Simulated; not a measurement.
# HgSe: biaxial strain −0.50 %, plane normal [001], relaxed out of plane

Base system: HgSe in the zinc blende structure (space group F-43m, No. 216; a = 6.260 Å). Axes: x, y, z lie along the cube axes.

Perturbation: compressive biaxial strain of 0.50 % in the plane normal to [001], as in epitaxy on a mismatched substrate; the out-of-plane cell vector and the atoms relax.

Computed with PBE (PAW; 420 eV plane waves; no spin-orbit coupling). k-mesh 13×13×13 (Γ-centred); smearing 0.05 eV (Fermi–Dirac).

```tsv
quantity	base	changed	shift
volume per atom	30.66 Å³	30.58 Å³	-0.088 Å³
space group	F-43m (No. 216)	I-4m2 (No. 119)	–
shortest interatomic distance	5.122 bohr	5.118 bohr	-0.0047 bohr
energy relative to the base (free energy F)	0 meV/atom	+0.2 meV/atom	+0.2 meV/atom
band gap	zero	zero	–
out-of-plane strain (rough)	–	+0.72 %	–
mean in-plane stress (compression positive) (rough)	–	+0.2 GPa	–
```

Without a gap, meshes like the base's 13×13×13 leave anisotropic stresses uncertain by several tenths of a GPa, and small strain energies with them. With Hg present, leaving out spin-orbit coupling can change the band edges. No phonon test of stability was made. The final runs are not spin-polarised. The zero or small gap of HgSe can change with the level of theory.
